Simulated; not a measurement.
## A computed series for MgTe: response to strain

Consider MgTe in the wurtzite structure (space group P6_3mc, No. 186; a = 4.609 Å, c = 7.500 Å). Axes: x lies along a and z along c of the hexagonal cell.

Strains are applied to the cell and any free atomic positions relax.

Level of theory: PBE, PAW, cutoff 420 eV, scalar-relativistic without spin-orbit coupling.

Notes on the quantities. band gap: an upper bound: an edge found on the path is not a true extremum; the base alone; pressure: mean of the normal stresses, compression positive.

```
variant                         band gap    pressure  volume per atom
------------------------------  --------  ----------  ---------------
base                             2.37 eV   -0.01 GPa         34.49 Å³
uniaxial strain ε_zz = −3.00 %   2.39 eV    1.07 GPa         33.46 Å³
uniaxial strain ε_zz = −2.40 %   2.39 eV  (withheld)         33.66 Å³
uniaxial strain ε_zz = −1.80 %   2.39 eV    0.62 GPa         33.87 Å³
uniaxial strain ε_zz = −1.20 %   2.38 eV    0.41 GPa         34.08 Å³
uniaxial strain ε_zz = −0.60 %   2.38 eV    0.20 GPa         34.29 Å³
```

Q: Complete the table.

A: 
- uniaxial strain ε_zz = −2.40 %, pressure: 0.84 GPa

With Te present, leaving out spin-orbit coupling can change the band edges. No phonon test of stability was made.
